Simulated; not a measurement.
The reference is CsPbF3 in the cubic perovskite structure (space group Pm-3m, No. 221; a = 4.814 Å).

Perturbation: cell and atoms relaxed at a pressure of 3 GPa.

Levels (PAW): PBEsol (420 eV, no SOC); PBEsol+SOC (420 eV, with spin-orbit coupling).

The geometry is relaxed with PBEsol.

| Quantity | Value |
|---|---|
| PBEsol band gap | 2.34 eV |
| PBEsol hole mass | 0.29 mₑ (at R) |
| PBEsol gap character | direct at R |

### Question
Predict the band gap, electron mass, hole mass and gap character from PBEsol+SOC.

### Answer
The band gap drops by 1.06 eV (2.34 eV → 1.28 eV); the electron mass amounts to 0.30 mₑ (at R); the hole mass becomes 0.26 mₑ (at R) (PBEsol: 0.29 mₑ (at R)); the gap character is still direct at R.

Single points use the geometry relaxed with PBEsol. Differences between runs with and without spin-orbit coupling are approximate. With Pb present, leaving out spin-orbit coupling can change the band edges. Load acts through the strain it causes; cell and atoms are relaxed under it. Masses are band curvatures over ±0.01 Å⁻¹ around the edge. No phonon test of stability was made. Many cubic perovskites are stable only at high temperature; tilts and polar distortions were not tested.
